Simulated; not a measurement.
A structure of BaSnO3/LaScO3 cubic perovskite (001) superlattice Ba4La4Sc3Sn5O24 on LaScO3, with like interfaces (LaScO3 held in this type, which need not be the stable form; untilted and non-polar, as the cell's symmetry holds it, where a distortion can lie lower) off equilibrium:

```xyz
40
Lattice="4.0707 0.0000 0.0000 0.0000 4.0707 0.0000 0.0000 0.0000 33.4055" Properties=species:S:1:pos:R:3 pbc="T T T"
Ba     0.0000     0.0000     2.1287
O      2.0354     2.0354     2.1287
Sn     2.0354     2.0354     4.2573
O      2.0354     0.0000     4.2573
O      0.0000     2.0354     4.2573
Ba     0.0000     0.0000     6.3860
O      2.0354     2.0354     6.3860
Sn     2.0354     2.0354     8.5146
O      2.0354     0.0000     8.5146
O      0.0000     2.0354     8.5146
Ba     0.0000     0.0000    10.6433
O      2.0354     2.0354    10.6433
Sn     2.0354     2.0354    12.7720
O      2.0354     0.0000    12.7720
O      0.0000     2.0354    12.7720
Ba     0.0000     0.0000    14.9006
O      2.0354     2.0354    14.9006
Sn     2.0354     2.0354    17.0293
O      2.0354     0.0000    17.0293
O      0.0000     2.0354    17.0293
La     0.0000     0.0000    19.1113
O      2.0354     2.0354    19.1113
Sc     2.0354     2.0354    21.1467
O      2.0354     0.0000    21.1467
O      0.0000     2.0354    21.1467
La     0.0000     0.0000    23.1820
O      2.0354     2.0354    23.1820
Sc     2.0354     2.0354    25.2174
O      2.0354     0.0000    25.2174
O      0.0000     2.0354    25.2174
La     0.0000     0.0000    27.2528
O      2.0354     2.0354    27.2528
Sc     2.0354     2.0354    29.2881
O      2.0354     0.0000    29.2881
O      0.0000     2.0354    29.2881
La     0.0000     0.0000    31.3235
O      2.0354     2.0354    31.3235
Sn     2.0354     2.0354     0.0000
O      2.0354     0.0000     0.0000
O      0.0000     2.0354     0.0000
```

Calculation: PBE (plane waves to 420 eV, PAW). Spin–orbit coupling is left out. Its k-point mesh 9×9×1, Fermi–Dirac width 0.05 eV.

### Question
What forces act on the atoms (eV/Å, in the order given), and what is the pressure?

### Answer
| atom | Fx | Fy | Fz |
|---|---|---|---|
| Ba1 | 0.000 | 0.000 | 0.892 |
| O2 | 0.000 | 0.000 | -0.625 |
| Sn3 | 0.000 | 0.000 | 0.734 |
| O4 | 0.000 | 0.000 | -0.341 |
| O5 | 0.000 | 0.000 | -0.341 |
| Ba6 | 0.000 | 0.000 | 0.185 |
| O7 | 0.000 | 0.000 | -0.120 |
| Sn8 | 0.000 | 0.000 | 0.000 |
| O9 | 0.000 | 0.000 | 0.000 |
| O10 | 0.000 | 0.000 | 0.000 |
| Ba11 | 0.000 | 0.000 | -0.185 |
| O12 | 0.000 | 0.000 | 0.120 |
| Sn13 | 0.000 | 0.000 | -0.734 |
| O14 | 0.000 | 0.000 | 0.341 |
| O15 | 0.000 | 0.000 | 0.341 |
| Ba16 | 0.000 | 0.000 | -0.892 |
| O17 | 0.000 | 0.000 | 0.625 |
| Sn18 | 0.000 | 0.000 | -1.406 |
| O19 | 0.000 | 0.000 | 1.044 |
| O20 | 0.000 | 0.000 | 1.044 |
| La21 | 0.000 | 0.000 | 0.740 |
| O22 | 0.000 | 0.000 | -1.113 |
| Sc23 | 0.000 | 0.000 | 0.701 |
| O24 | 0.000 | 0.000 | -0.269 |
| O25 | 0.000 | 0.000 | -0.269 |
| La26 | 0.000 | 0.000 | 0.235 |
| O27 | 0.000 | 0.000 | -0.306 |
| Sc28 | 0.000 | 0.000 | 0.000 |
| O29 | 0.000 | 0.000 | 0.000 |
| O30 | 0.000 | 0.000 | 0.000 |
| La31 | 0.000 | 0.000 | -0.235 |
| O32 | 0.000 | 0.000 | 0.306 |
| Sc33 | 0.000 | 0.000 | -0.701 |
| O34 | 0.000 | 0.000 | 0.269 |
| O35 | 0.000 | 0.000 | 0.269 |
| La36 | 0.000 | 0.000 | -0.740 |
| O37 | 0.000 | 0.000 | 1.113 |
| Sn38 | 0.000 | 0.000 | 1.406 |
| O39 | 0.000 | 0.000 | -1.044 |
| O40 | 0.000 | 0.000 | -1.044 |

Pressure: 4.32 GPa.
